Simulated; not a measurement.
GaN under load (space group P6_3mc), the program with PBEsol with spin-orbit coupling, rigid bands. Condition of this run: uniaxial stress zz = -2 GPa (compression positive) (the target of the relaxation). Band gap 1.82 eV, N_c = 1.81e18 cm⁻³ and N_v = 7.74e19 cm⁻³ at 300 K, conductivity masses along z (a = (3.18, 0.00, 0.00) Å; b = (-1.59, 2.75, 0.00) Å; c = (0.00, 0.00, 5.22) Å) of 0.163 mₑ (electrons) and 1.95 mₑ (holes). Take k_BT = 0.02585 eV.

### Question
Find the intrinsic carrier density and the intrinsic Fermi level.

### Answer
n_i = √(N_c N_v) exp(−E_g/2k_BT) = 1.18e19 × exp(−35.20) = 6.1e3 cm⁻³. The level lies (k_BT/2) ln(N_v/N_c) = 49 meV from mid-gap (positive towards the conduction band). Each 0.1 eV added to the gap lowers n_i by a factor of 6.9.

### Question
What thermal injection velocity √(2k_BT/πm) limits a ballistic channel along the direction named?

### Answer
1.33e7 cm/s for electrons and 3.85e6 cm/s for holes, a ratio of √(m_h/m_e) = 3.46, for dilute carriers.

### Question
A film of it is 5 nm thick, with its normal along the direction named. Estimate the confinement energies in an infinite well.

### Answer
ħ²π²/(2m t²) = 0.376 eV·nm²/(m/mₑ × t²) gives 92.3 meV for electrons and 7.71 meV for holes, so the gap would widen to about 1.92 eV. Finite barriers and nonparabolic bands lower this, and with several valleys or bands the heaviest mass along the normal sets the lowest level, not this average.

Rigid bands with the computed gap; masses take one relaxation time for all states.
